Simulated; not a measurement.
Band offset of MgSe/CdSe (111) on CdSe by the potential line-up, from a (111) superlattice of 4 double layers of MgSe and 5 of CdSe (both in the zinc blende type), in-plane lattice that of CdSe; the cell holds Mg4Se9Cd5 (MgSe and CdSe held in this type, which need not be the stable form). Offsets are the edge of CdSe less that of MgSe.

Methods: PBE (plane waves to 420 eV, PAW); HSE06 (plane waves to 420 eV, PAW). Geometries and values that name no level are of the first. No spin–orbit coupling; PBE gaps are too small against experiment. Its k-point mesh 6×6×1, Fermi–Dirac width 0.01 eV. HSE06 ran on meshes of its own (6×6×2); its edges and gaps are taken over the mesh and over extra points off it, mostly where PBE has its edges.

```
quantity (eV)                                          MgSe    CdSe
---------------------------------------------------  ------  ------
valence edge over the bulk's mean potential (HSE06)  -0.406  -0.228
conduction edge over the same (HSE06)                 2.677   1.182
```

In the superlattice the mean electrostatic potential energy in CdSe lies +0.373 eV against that in MgSe (PBE).

Problem. Work out the offsets and the type of alignment.

Solution. Valence: -0.228 − (-0.406) + (+0.373) = +0.55 eV. Conduction: 1.182 − (2.677) + (+0.373) = -1.12 eV. The junction is type I (straddling).
